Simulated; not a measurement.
Start from a 12-atom supercell of CrO₂ in the rutile structure (space group P4_2/mnm, No. 136; ferromagnetic) at its relaxed geometry.

```
CELL_PARAMETERS angstrom
      4.44455     0.00000    -2.92087
      0.00000     4.44455    -2.92087
      0.00000     4.44455     2.92087
ATOMIC_POSITIONS crystal
  Cr 0.00000 0.00000 0.00000
  Cr 0.00000 0.50000 0.50000
  Cr 0.50000 0.75000 0.75000
  Cr 0.50000 0.25000 0.25000
  O  0.30357 0.00000 0.30357
  O  0.30357 0.50000 0.80357
  O  0.80357 0.44643 0.75000
  O  0.80357 0.94643 0.25000
  O  0.19643 0.05357 0.75000
  O  0.19643 0.55357 0.25000
  O  0.69643 0.00000 0.69643
  O  0.69643 0.50000 0.19643
```

Level of theory: PBE, PAW, cutoff 420 eV, no SOC.

Base values:

```
Property    Value
--------  -------
Pressure  0.0 GPa
```

The change: a neutral B on a Cr site (arrangement B), atoms relaxed at fixed cell, starting from a slightly rattled geometry.

Tabulated Pauling electronegativity and covalent radius: Cr 1.66, 1.39 Å; B 2.04, 0.84 Å.

Question: What does the calculation give for the largest displacement of a host atom from its site in the perfect cell after the change?

Answer: The largest displacement of a host atom from its site in the perfect cell is 0.34 Å.

Question: Estimate the effect on the pressure.

Answer: The pressure goes from zero to -0.9 GPa.

Question: How does this affect the shift of the substituted atom off its lattice site?

Answer: The shift of the substituted atom off its lattice site is 0.93 Å.

The cell is small, so the values are those of an ordered compound at a high defect concentration; dilute-limit values will differ. No Hubbard U is applied and the magnetic state is the run's own (Cr3BO8 magnetic; CrO2 ferromagnetic); other magnetic orders, which need larger cells, were not tried and can change the gap. The defect cell is spin-polarised and ends with 5.0 μB.
